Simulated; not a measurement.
The reference is NaI in the CsCl type structure (space group Pm-3m, No. 221; a = 4.0398 Å; a hypothetical phase, not in the database extracts checked). Axes: x, y, z lie along the cube axes.

All numbers come from r2SCAN (plane waves to 500 eV, PAW, spin-orbit coupling left out).

A first run, uniaxial strain ε_zz = −0.80 %, gives secant values C11 ≈ 55 GPa and C12 ≈ 0.2 GPa from its stress. A second run applies biaxial strain +1.56 %, plane normal [001], relaxed out of plane.

Question: What does linear elasticity predict for −ε⊥/ε∥ in the second run, and what does the run give?

Answer: Linear elasticity: 2 C12/C11 = 0.01. The run gives 0.00; any difference comes from nonlinear terms at these strains and numerical noise.

Stability against distortions was not tested.

The program is a code for electronic structure.
